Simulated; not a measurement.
Consider the energy of the planar defects of cell A: its excess over the perfect crystal divided by two times its cross-section, so a mean of the two. Reaction: 48 Al (fcc) → cell A.

Cell A: a periodic cell of Al (fcc, Fm-3m) with two planar defects parallel to (311), both twin boundaries (the stacking of the layers reverses at each), composition Al48, 27.1 Å² in cross-section and 29.3 Å long, its in-plane vectors held at the host's; spin state with PBE: run without spin, k-point mesh 9×8×2.
```
CELL_PARAMETERS angstrom
      5.71423     0.00000     0.00000
      4.28567     4.73799     0.00000
      0.00000     0.00000    29.27187
ATOMIC_POSITIONS crystal
  Al 0.57544 0.93063 0.00501
  Al 0.44541 0.39196 0.04654
  Al 0.36929 0.84706 0.08777
  Al 0.27035 0.30207 0.12892
  Al 0.18305 0.75683 0.17030
  Al 0.08980 0.21200 0.21145
  Al 0.00111 0.66679 0.25274
  Al 0.90786 0.12196 0.29389
  Al 0.82056 0.57672 0.33527
  Al 0.72162 0.03172 0.37642
  Al 0.64550 0.48683 0.41765
  Al 0.51547 0.94816 0.45918
  Al 0.07544 0.93063 0.00501
  Al 0.94541 0.39196 0.04654
  Al 0.86929 0.84706 0.08777
  Al 0.77035 0.30207 0.12892
  Al 0.68305 0.75683 0.17030
  Al 0.58980 0.21200 0.21145
  Al 0.50111 0.66679 0.25274
  Al 0.40786 0.12196 0.29389
  Al 0.32056 0.57672 0.33527
  Al 0.22162 0.03172 0.37642
  Al 0.14550 0.48683 0.41765
  Al 0.01547 0.94816 0.45918
  Al 0.57544 0.43063 0.95918
  Al 0.44541 0.89196 0.91765
  Al 0.36929 0.34706 0.87642
  Al 0.27035 0.80207 0.83527
  Al 0.18305 0.25683 0.79389
  Al 0.08980 0.71200 0.75274
  Al 0.00111 0.16679 0.71145
  Al 0.90786 0.62196 0.67030
  Al 0.82056 0.07672 0.62892
  Al 0.72162 0.53172 0.58777
  Al 0.64550 0.98683 0.54654
  Al 0.51547 0.44816 0.50501
  Al 0.07544 0.43063 0.95918
  Al 0.94541 0.89196 0.91765
  Al 0.86929 0.34706 0.87642
  Al 0.77035 0.80207 0.83527
  Al 0.68305 0.25683 0.79389
  Al 0.58980 0.71200 0.75274
  Al 0.50111 0.16679 0.71145
  Al 0.40786 0.62196 0.67030
  Al 0.32056 0.07672 0.62892
  Al 0.22162 0.53172 0.58777
  Al 0.14550 0.98683 0.54654
  Al 0.01547 0.44816 0.50501
```

Reference: Al (fcc, Fm-3m), 2 atoms in the cell, the relaxed perfect crystal repeated, atoms not moved again, k-point mesh 9×8×29 on the run's own vectors.

All numbers come from an electronic-structure code, plane waves with PAW, its PAW set soft_1, cutoff 420 eV, 500 eV for r2SCAN. The structures are at rest with PBE, within the held lattices; other levels are single points on them. Neutral cells; Fermi-Dirac smearing of at most 0.10 eV in the solids, energies taken to zero width. The lattices are those relaxed with PBE, so at other levels the solids can be strained, which adds to the spread. Larger cells are relaxed from a start prepared with the learned potential CHGNet, on a coarser mesh till forces fall under 0.03 eV/Å, which some starts already meet. A dispersion term (D3(BJ), or D4 for r2SCAN) was computed beside these levels and is taken off wherever the name lacks it. Space groups of crystals are read within 0.01 Å. No zero-point or thermal terms. Cells are local rest points, mostly with their start's symmetry. Values are for these cell sizes. The meshes may leave some tens of mJ/m² unsettled. Cell A has symmetry P2₁/c within 0.02 Å and got no random move, so less symmetric positions, which may lie lower, weren't tried. Values are rounded to 10 mJ/m².

Estimate the value that r2SCAN returns for this input.

240 mJ/m², for 48 Al (fcc) → cell A.

List the value at the remaining levels and say how far they part.


| Level | value (mJ/m²) | less r2SCAN |
|---|---|---|
| PBE | 190 | -50 |

The levels shown span only 50 mJ/m², too little to tell them apart.
